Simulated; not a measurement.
Band offsets of MgSe less CdS at a (0001) junction, both in the wurtzite type (MgSe held in this type, which need not be the stable form) on the lattice of CdS, plain interfaces, from a 6/6 superlattice relaxed at PBE. Every level ran on that geometry; hybrids on coarser meshes.

Methods: PBE (plane waves to 420 eV, PAW); r2SCAN (plane waves to 500 eV, PAW); HSE06 (plane waves to 420 eV, PAW); HSE06 with spin-orbit coupling (plane waves to 420 eV, PAW). Geometries and values that name no level are of the first. Values not marked SOC have no spin–orbit coupling; PBE gaps are too small against experiment. Its k-point mesh 9×9×1, Fermi–Dirac width 0.01 eV. HSE06 ran on meshes of its own (6×6×3, 6×6×1); its edges and gaps are taken over the mesh and over extra points off it, mostly where PBE has its edges.

| level | valence offset (eV) | conduction offset (eV) | alignment |
|---|---|---|---|
| PBE | -0.12 | – | – |
| r2SCAN | -0.12 | +1.62 | – |
| HSE06+SOC | ? | ? | – |

Q: Complete the blanks.

A: 
- HSE06+SOC, valence offset (eV): +0.05
- HSE06+SOC, conduction offset (eV): +1.41

Against the last row, PBE's valence offset differs by -0.17 eV (PBE less that row).
